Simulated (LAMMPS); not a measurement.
Molecular dynamics of Ni (fcc), a cell 115 Å long along the (001) normal (6272 atoms) with 43 % of it melted and the whole then held at 1560 K and zero normal pressure.

All values are model results, not measurements: classical MD, pair style meam, file MoCoNiVFeAlCr_2nn.meam; code LAMMPS.

```csv
t (ps),crystalline share
0.000,0.575
2.000,0.624
4.000,0.670
6.000,0.730
8.000,0.782
10.00,0.840
12.00,0.895
```

Question: What do the data give for the interface speed (growth positive), the direction?

Answer: The speed of each of the two interfaces is the slope of the share times half the cell length. interface speed (growth positive): 153 ± 6 m/s; direction: the crystal grows.
